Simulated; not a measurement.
A 95-atom cell of C on the Zr site + O vacancy in monoclinic ZrO2, charge +2, off equilibrium (a step of a relaxation). All values below come from PBE, PAW (plane waves to 420 eV). 2×2×2 shifted k-points, no spin polarisation. The relaxation began from the geometry relaxed at the charge before, with small random moves.

```
95
Lattice="10.379 0.000 -0.006 0.000 10.484 0.000 -1.801 0.000 10.606" Properties=species:S:1:pos:R:3 pbc="T T T"
C      0.102     0.619     0.814
Zr     0.874     2.378     3.799
Zr     3.460     2.761     1.507
Zr     3.069     5.005     4.172
O     -0.434     0.959     4.553
O     -0.022     1.537     1.789
O      1.492     3.876     5.182
O      1.900     3.963     2.524
O      2.416     1.306     2.860
O      2.997     1.427    -0.044
O      4.293     3.551     3.444
O      4.724     4.288     0.782
Zr     0.332     0.213     6.418
Zr     0.023     2.403     9.082
Zr     2.631     2.839     6.841
Zr     2.154     4.977     9.514
O     -1.381     0.983    10.183
O     -0.954     1.532     7.367
O      0.527     3.896    10.514
O      1.019     3.919     7.854
O      1.490     1.244     8.020
O      1.932     1.334     5.460
O      3.388     3.524     8.729
O      3.834     4.341     6.069
Zr     1.262     5.475     1.118
Zr     0.720     7.544     3.838
Zr     3.628     8.042     1.383
Zr     3.116    10.392     4.262
O     -0.446     6.110     4.532
O      0.045     7.066     1.832
O      1.502     9.141     5.005
O      2.329     6.603     2.756
O      2.855     6.487     0.122
O      3.980     8.843     3.270
O      4.819     9.538     0.741
Zr     0.361     5.433     6.461
Zr    -0.057     7.608     9.060
Zr     2.642     8.091     6.819
Zr     2.139    10.264     9.503
O     -1.325     6.176     9.830
O     -0.888     6.902     7.161
O      0.727     9.000    10.433
O      1.026     9.173     7.757
O      1.487     6.475     8.085
O      1.899     6.560     5.446
O      3.406     8.759     8.715
O      3.853     9.572     6.090
Zr     6.451     0.266     1.100
Zr     5.992     2.421     3.757
Zr     8.617     2.917     1.510
Zr     8.254     4.954     4.183
O      4.831     0.930     4.537
O      5.226     1.694     1.856
O      6.671     3.900     5.160
O      7.110     3.989     2.522
O      7.597     1.298     2.767
O      8.047     1.376     0.114
O      9.501     3.491     3.366
O      9.913     4.331     0.802
Zr     5.573     0.226     6.422
Zr     5.075     2.391     9.056
Zr     7.831     2.828     6.870
Zr     7.375     5.012     9.474
O      3.927     0.877     9.784
O      4.346     1.714     7.141
O      5.753     3.915    10.469
O      6.244     3.950     7.810
O      6.680     1.250     8.091
O      7.159     1.344     5.449
O      8.591     3.503     8.778
O      9.060     4.240     6.066
Zr     6.432     5.445     1.070
Zr     5.971     7.644     3.758
Zr     8.650     8.028     1.601
Zr     8.234    10.279     4.197
O      4.742     6.215     4.490
O      5.274     6.967     1.831
O      6.627     9.139     5.140
O      7.105     9.218     2.518
O      7.575     6.541     2.792
O      8.017     6.582     0.136
O      9.476     8.799     3.433
O      9.893     9.873     0.881
Zr     5.553     5.455     6.401
Zr     5.072     7.611     9.049
Zr     7.805     8.056     6.823
Zr     7.272    10.215     9.383
O      3.858     6.144     9.810
O      4.328     6.929     7.151
O      5.888     9.127    10.486
O      6.220     9.180     7.798
O      6.681     6.508     8.073
O      7.123     6.585     5.394
O      8.608     8.832     8.770
O      9.011     9.522     6.066
```

Question: Which atoms (counted from 1) feel the largest forces, and how much energy is released by the end of this relaxation?

Answer: 
```tsv
atom	Fx	Fy	Fz	size (eV/Å)
O83	1.99	2.94	0.03	3.55
O6	0.68	-2.33	-2.20	3.28
C1	-2.03	0.17	0.33	2.07
O17	-0.39	-0.71	1.83	2.01
Zr87	-0.17	-0.29	-0.21	0.39
```
Relaxation lowers the energy by 0.40 eV.
